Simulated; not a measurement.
```
CELL_PARAMETERS angstrom
      4.13922     0.00000     0.00000
     -2.06961     3.58467     0.00000
      0.00000     0.00000     6.82589
ATOMIC_POSITIONS crystal
  Ga 0.33333 0.66667 0.99978
  Ga 0.66667 0.33333 0.49978
  As 0.33333 0.66667 0.37422
  As 0.66667 0.33333 0.87422
```

No spin polarisation.

A single point on GaAs with a change (isotropic strain +3.80 %), its geometry relaxed with PBEsol.

The values are results of r2SCAN/PAW, spin-orbit coupling left out, not measurements. Γ-centred 10×10×5 mesh, Fermi–Dirac width 0.05 eV.

### Question
Predict the pressure and band gap.

### Answer
The pressure is -6.0 GPa and the band gap comes out as 0.15 eV.

Single points use the geometry relaxed with PBEsol. No phonon test of stability was made. The cell was made from GaAs in the wurtzite structure (space group P6_3mc, No. 186; a cell from a computed database, its experimental status unchecked) by this change: isotropic strain +3.80 %. This is not the structure that GaAs has at room temperature and ambient pressure. A zero or small gap of GaAs under isotropic strain +3.80 % can be the functional's error rather than a property of the material.
